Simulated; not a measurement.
KNbO₃ in the cubic perovskite structure (space group Pm-3m, No. 221)

KNbO3 is taken in the cubic space group Pm-3m (No. 221), the cubic perovskite structure, Pearson symbol cP5. Cell: a = 3.986 Å, b = 3.986 Å, c = 3.986 Å, α = 90.00°, β = 90.00°, γ = 90.00°. K on 1a has 12 O at 2.819 Å (cuboctahedral). Nb on 1b sees 6 O at 1.993 Å (octahedral). O on 3c sees 2 Nb at 1.993 Å and 4 K at 2.819 Å (octahedral). (Neighbours: up to the widest gap in distance over summed covalent radii, below 1.35, at either atom; cation-cation and far metal-metal contacts left out.)

Computed with PBEsol, spin-orbit coupling left out. Γ-centred 8×8×8 mesh, Fermi–Dirac width 0.05 eV.

```json
{
 "volume_per_atom": "12.67 Å³",
 "density": "4.72 g/cm³",
 "band_gap": "1.53 eV, indirect, R → Γ",
 "Lowest conduction-band minima above the VBM": "Γ 1.53 eV",
 "total_energy": "-1539.860 eV/atom (σ→0; compares only within this code and set-up)"
}
```

Whether these cells are dynamically stable was not tested. Many cubic perovskites are stable only at high temperature; tilts and polar distortions were not tested. This is not the structure that KNbO3 has at room temperature and ambient pressure.
